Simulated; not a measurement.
Start from TlBiS$_{2}$ (space group R-3m, No. 166).

```yaml
crystal:
  lattice:
    - [2.07859, 1.20008, 7.44473]
    - [-2.07859, 1.20008, 7.44473]
    - [0.00000, -2.40015, 7.44473]
  atoms:
    - { symbol: Tl, position: [0.50000, 0.50000, 0.50000] }
    - { symbol: Bi, position: [0.00000, 0.00000, 0.00000] }
    - { symbol: S, position: [0.26316, 0.26316, 0.26316] }
    - { symbol: S, position: [0.73684, 0.73684, 0.73684] }
```

Cartesian axes are those of the cell as printed.

The values are results of PBE (PAW, no spin-orbit coupling), not measurements.

Base values:

Gap character: direct at Γ
Band gap: 0.50 eV
Valence-band top at Γ: 0.00, -1.44, -1.44 eV

One thing is altered: biaxial strain −1.80 %, plane normal [001], relaxed out of plane (Cartesian); in-plane vectors clamped, the third vector and the atoms free.

### Question
Estimate the effect on the out-of-plane strain, gap character, band gap, valence-band top at Γ and energy relative to the base.

### Answer
The out-of-plane strain amounts to +1.74 %; the gap character changes from direct at Γ to indirect, Γ → F; the band gap shrinks by 0.05 eV to 0.45 eV; the valence-band top at Γ (three highest levels, from the VBM) changes from 0.00, -1.44, -1.44 eV to 0.00, -1.47, -1.47 eV; the energy rises by 4.2 meV/atom.

Spin-orbit coupling, missing from the scalar runs, can matter with Bi and Tl. Whether these cells are dynamically stable was not tested.
